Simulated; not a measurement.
**MnAu2: response to strain**

Take MnAu$_{2}$ (space group I4/mmm, No. 139; a = 3.3414 Å, c = 8.6010 Å; ferromagnetic; relaxed with 0.1 eV smearing) as the base. Axes: x, y, z lie along a, b, c of the conventional cell.

Strains are applied to the cell and any free atomic positions relax.

Level of theory: PBEsol/PAW, spin-orbit coupling left out.

```csv
case,largest site moment,space group,volume per atom
base,3.79 μB,I4/mmm (No. 139),16.01 Å³
isotropic strain +1.36 %,3.87 μB,I4/mmm (No. 139),16.67 Å³
uniaxial strain ε_xx = −2.69 %,3.73 μB,Immm (No. 71),15.57 Å³
uniaxial strain ε_xx = +2.13 %,3.83 μB,Immm (No. 71),16.35 Å³
```

The magnetic state is the one reached from the starting moments; the real material's order can differ, and small cells can't hold many antiferromagnetic ones. Whether these cells are dynamically stable was not tested.
